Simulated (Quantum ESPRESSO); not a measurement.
## A short convergence ladder for VI2 (P-3m1, 3 atoms in the cell)

```
CELL_PARAMETERS angstrom
      4.12872     0.00000     0.00000
     -2.06436     3.57558     0.00000
      0.00000     0.00000     7.14060
ATOMIC_POSITIONS crystal
  V  0.00000 0.00000 0.00000
  I  0.66667 0.33333 0.77684
  I  0.33333 0.66667 0.22316
```
Moments meant for the start (each program seeds them in its own way; μB, in the order of the atoms V I I): 2.0 0.0 0.0.

Base method: LDA (PZ), GBRV 1.5 ultrasoft (LDA) pseudopotentials (plane waves; Quantum ESPRESSO 7.5).

Base settings: ecutwfc = 50 Ry; ecutrho = 400 Ry; occupations = smearing; smearing = fd; degauss = 0.0036749 Ry; nspin = 2; potentials = {V: v_lda_v1.4.uspp.F.UPF, I: i_lda_v1.uspp.F.UPF}; K_POINTS = automatic 3 3 2 0 0 0; conv_thr = 1e-10 Ry; mixing_beta = 0.3.

Core times come from one kind of shared machine, to one figure; runs under 30 s give none.

**Zone-centre phonons against the SCF threshold**

In this ladder: ph.x.tr2_ph = 1e-14; ph.x.fildyn = dyn.G; dynmat.x.fildyn = dyn.G; dynmat.x.asr = crystal.

The mesh stays at the base's, so the ladder's end is converged at best in this setting alone.

Frequencies are those of the unrelaxed cell, without the LO-TO term of polar crystals.

Only quantities that move along the ladder and can be compared are tabulated; the gap is left out on so coarse a mesh.

These are the values that this program gave, and no reference: phonons of magnets with augmentation charges are unreliable in this version.

| conv_thr | highest zone-centre frequency (cm⁻¹) | core time / last (rough) |
|---|---|---|
| 7.3e-05 Ry | 142.5 | 1.0 |
| 7.3e-07 Ry | 171.2 | 0.9 |
| 7.3e-09 Ry | 166.3 | 0.9 |
| 7.3e-13 Ry | 166.3 | 1 |

Coarsest conv_thr that holds the highest zone-centre frequency within 2 cm⁻¹ of the last step, with all finer ones: 7.3e-09 Ry; the step before is off by 4.9 cm⁻¹.

On the base run: the starting cell comes from a database of computed structures (which also holds hypothetical and non-ambient phases and stackings), without a prior relaxation at this level. Its lattice was rescaled by up to half a per cent. With one magnetic atom in the cell only a parallel order is possible. In the base run, with a pressure of about -4 GPa the cell is away from its equilibrium volume at this level.
